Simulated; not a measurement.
**A computed series for ZnO: thickness series**

Take ZnO in the wurtzite structure (space group P6_3mc, No. 186; a = 3.230 Å, c = 5.215 Å) as the base. Axes: x lies along a and z along c of the hexagonal cell.

Free-standing slabs (4 atom(s) a layer) normal to the y axis with 15 Å of vacuum; in-plane cell held at bulk.

Method: PBEsol, no SOC.

Notes on the quantities. excess energy per area of both faces: slab less bulk energy over the cell's area: twice a surface energy.

```csv
case,excess energy per area of both faces,change of the spacing d12 from its bulk value of 0.932 Å,thickness between the outermost nuclei,change of the spacing d23 from its bulk value of 1.865 Å,shortest interatomic distance
base,–,–,–,–,1.969 Å
1 layer,–,–,0.92 Å,–,1.851 Å
2 layers,1.84 J/m²,-33.6 %,3.81 Å,+10.3 %,1.849 Å
3 layers,1.97 J/m²,-26.0 %,6.55 Å,+4.6 %,1.842 Å
4 layers,2.00 J/m²,-24.6 %,9.33 Å,+3.9 %,1.841 Å
```

Slab and bulk use different k-meshes, which limits the precision of the excess energy. No phonon test of stability was made.
